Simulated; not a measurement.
# Response to strain in Cu3SbSe4

Base system: Cu3SbSe4 (space group I-42m, No. 121; a = 5.627 Å, c = 11.184 Å).

Strains are applied to the cell and any free atomic positions relax.

Calculations: DFT with PBEsol, PAW potentials and a 420 eV plane-wave cutoff, scalar-relativistic without spin-orbit coupling.

Notes on the quantities. pressure: mean of the normal stresses, compression positive; energy relative to the base: free energy F.

```json
[
 {"variant": "base", "pressure": "0.0 GPa", "energy relative to the base": "0 meV/atom", "volume per atom": "22.13 Å³"},
 {"variant": "isotropic strain +0.75 %", "pressure": "-1.5 GPa", "energy relative to the base": "+2.4 meV/atom", "volume per atom": "22.64 Å³"},
 {"variant": "isotropic strain +1.50 %", "pressure": "-2.8 GPa", "energy relative to the base": "+9.2 meV/atom", "volume per atom": "23.14 Å³"},
 {"variant": "isotropic strain +2.25 %", "pressure": "-3.9 GPa", "energy relative to the base": "+20 meV/atom", "volume per atom": "23.66 Å³"},
 {"variant": "isotropic strain +3.00 %", "pressure": "-5.0 GPa", "energy relative to the base": "+35 meV/atom", "volume per atom": "24.19 Å³"}
]
```

Whether these cells are dynamically stable was not tested. All final runs are without spin polarisation.
